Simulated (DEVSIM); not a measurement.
System: TiN/Ta2O5/p-Ge capacitor, at 250 K.

```
layer (left to right)  material  thickness (nm)  Na (cm⁻³)
---------------------  --------  --------------  ---------
1                         Ta2O5            29.0          -
2                            Ge           15000     1.6e15
```

Metal gate on the left, work function 4.7 eV. Fixed charge at the semiconductor interface -6.7e10 cm⁻² (in units of +e); interface traps 5.9e10 cm⁻² eV⁻¹, uniform in energy, neutral level at 0.5 of the gap above the valence band.

The device is made up for the run: typed textbook-type constants, with dimensions and the other settings drawn at random. Values at 300 K; Nc and Nv go as T^1.5, mobilities as T to minus their exponent, the gap by Varshni's rule with the affinity fixed.

| parameter | Ta2O5 | Ge |
|---|---|---|
| gap (eV) | 4.4 | 0.664 |
| affinity (eV) | 3.3 | 4 |
| permittivity | 24 | 16 |
| Nc (cm⁻³) | - | 1.04e19 |
| Nv (cm⁻³) | - | 6e18 |
| Varshni α (eV/K) | - | 0.000477 |
| Varshni β (K) | - | 235 |

Model (solved in DEVSIM): 1D Poisson equation in equilibrium, Boltzmann statistics, complete ionisation; no quantum confinement or tunnelling. Metal contacts follow the ideal Schottky-Mott rule: no Fermi-level pinning, no interface dipoles.

The substrate doping was swept, all else fixed.

```csv
substrate doping (cm^-3),flat-band voltage (V),minimum of the low-frequency capacitance (μF/cm²),threshold voltage (band bending 2φF) (V)
8e13,0.27,0.0184,0.47
1.6e14,0.25,0.0209,0.49
3.2e14,0.24,0.0238,0.51
8e14,0.22,0.0301,0.53
1.6e15,0.20,0.0366,0.55
3.2e15,0.19,…,…
```

What belongs in the gaps?


- 3.2e15, minimum of the low-frequency capacitance (μF/cm²): 0.0449
- 3.2e15, threshold voltage (band bending 2φF) (V): 0.58
